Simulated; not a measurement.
Start from GaN in the zinc blende structure (space group F-43m, No. 216; a = 4.549 Å). Axes: x, y, z lie along the cube axes.

Computed with an electronic-structure code, PBE, PAW, cutoff 420 eV, scalar-relativistic without spin-orbit coupling, earlier PAW set.

Before the change:

```
Property               Value
-------------------  -------
Band gap             1.54 eV
Smallest direct gap  1.54 eV
```

It is then changed as follows: a free-standing slab of 7 layers (14 atoms, 2 a layer) is cut normal to [110], with 15 Å of vacuum and the in-plane cell held at bulk.

**Question.** Estimate the effect on the band gap, gap character, smallest direct gap, excess energy per area of both faces and change of the spacing d12 from its bulk value of 1.608 Å.

**Answer.** The band gap shrinks by 0.12 eV (1.54 eV → 1.42 eV); the gap character amounts to indirect, k = (0, 0.143, 0) in the run's primitive reciprocal basis → Γ; the smallest direct gap drops by 0.10 eV to 1.44 eV; the excess energy per area of both faces (slab less bulk energy over the cell's area: twice a surface energy) is 3.40 J/m²; the change of the spacing d12 from its bulk value of 1.608 Å amounts to -7.5 %.

The excess energy carries the mismatch between the slab's and the bulk's meshes. No phonon test of stability was made. This is not the structure that GaN has at room temperature and ambient pressure. k-point labels follow each cell's own Brillouin zone.
